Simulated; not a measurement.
```xyz
24
Lattice="4.3262 0.0000 0.0000 0.0000 4.3262 0.0000 0.0000 0.0000 34.5529" Properties=species:S:1:pos:R:3 pbc="T T T"
Zn     0.0000     0.0000     0.1568
Se     2.1631     0.0000     1.4912
Zn     2.1631     2.1631     2.8146
Se     0.0000     2.1631     4.1311
Zn     0.0000     0.0000     5.4497
Se     2.1631     0.0000     6.7678
Zn     2.1631     2.1631     8.0859
Se     0.0000     2.1631     9.4040
Zn     0.0000     0.0000    10.7221
Se     2.1631     0.0000    12.0407
Zn     2.1631     2.1631    13.3572
Se     0.0000     2.1631    14.6806
Zn     0.0000     0.0000    16.0150
Te     2.1631     0.0000    17.5676
Zn     2.1631     2.1631    19.1222
Te     0.0000     2.1631    20.6825
Zn     0.0000     0.0000    22.2421
Te     2.1631     0.0000    23.8022
Zn     2.1631     2.1631    25.3624
Te     0.0000     2.1631    26.9225
Zn     0.0000     0.0000    28.4826
Te     2.1631     0.0000    30.0422
Zn     2.1631     2.1631    31.6025
Te     0.0000     2.1631    33.1571
```

Computed with PBE (plane waves to 420 eV, PAW). No spin–orbit coupling; with elements this heavy it can move edges by tenths of an eV. Its k-point mesh 6×6×1, Fermi–Dirac width 0.01 eV.

Problem. This cell holds two materials in layers. Name them, and give its gap and band alignment.

Solution. A (001) superlattice of 6 double layers of ZnSe and 6 of ZnTe (both in the zinc blende type), in-plane lattice that of ZnTe strained by -1 %; the cell holds Zn12Se6Te6. Offsets are the edge of ZnTe less that of ZnSe.
* **strain of bulk ZnSe held on this lattice, in plane and along the normal**: +6.72 %, then -8.05 %
* **strain of bulk ZnTe held on this lattice, in plane and along the normal**: -1.00 %, then +1.04 %
* **PBE gap of the superlattice over the mesh and listed points off it**: 0.75 eV
* **valence offset, ZnTe less ZnSe (PBE)**: +0.29 eV
* **conduction offset, ZnTe less ZnSe (PBE)**: +0.73 eV
* **alignment (PBE)**: type II (staggered)
